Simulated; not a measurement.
# TiN at 1600 K

System: TiN (rock salt; ideal stoichiometry), cell Ti32N32, begun in the crystal structure [in the run: it stayed crystalline; mean temperature 1597 K (target 1600 K); density 5.11 g/cm³, volume +6 % from the start crystal's; mean pressure 0.5 GPa against a target of 0].

Level of theory: PBE (plane waves, PAW).

```json
{
 "number_of_atoms": "64",
 "time_step": "1.5 fs; target pressure 0 GPa",
 "sampled_time": "3.0 ps (NVE); in preparation the cell's shape was held",
 "plane_wave_cutoff": "420 eV",
 "k-points": "one point, (1/4, 1/4, 1/4)",
 "Fermi-Dirac width": "0.138 eV",
 "spin": "not polarised; no spin-orbit coupling"
}
```

* **mean temperature**: 1597 ± 3 K
* **mean pressure**: 0.48 ± 0.08 GPa
* **volume per atom**: 10.1 Å³
* **density**: 5.11 g/cm³
* **first peak of g(N-N)**: 3.03 Å, height 5.1
* **first peak of g(N-Ti)**: 2.12 Å, height 5.5
* **first minimum of g(N-Ti)**: near 2.9 Å (within a stretch where g is nil)
* **first peak of g(Ti-Ti)**: 3.03 Å, height 4.9
* **coordination of N (bonds up to N-Ti 2.94 Å)**: 6.00 (6-fold 100 %)
* **coordination of Ti (bonds up to N-Ti 2.94 Å)**: 6.00 (6-fold 100 %)
* **Ti-N-Ti angle**: mean 106°, spread 33°, most frequent near 88°
* **N-Ti-N angle**: mean 106°, spread 33°, most frequent near 88°
* **state**: no diffusion is seen within 3.0 ps, and the crystal keeps its order
* **mean vibrational (phonon) frequency**: 11.1 THz
* **list of vibrational (phonon) peaks (above a quarter of the tallest; of peaks within two resolution widths the taller alone)**: 5.5, 7.1, 14.2 THz (resolution 0.7 THz)

Preparation at the same level, by Langevin dynamics: warm 0.06 ps, from 3200 K down to 1600 K; settle 0.57 ps at 1600 K, volume free; hold 0.13 ps at 1600 K. The single k-point off the zone centre breaks the cell's symmetry and adds a spurious shear stress. The cell wasn't fully relaxed to the target pressure: the run's mean is 0.5 GPa. A crystal that survives a few picoseconds in a small periodic cell needn't be the stable phase at this temperature. On the run's last frame a denser k-mesh moved the forces by 0.086 eV/Å rms, the static pressure by -0.05 GPa and the free energy by 2 meV/atom, which is about how far such values are converged. Warnings of the run: stress scf threshold loose, symmetry auto disabled.

The run lasts picoseconds, in a cell of about a nanometre.
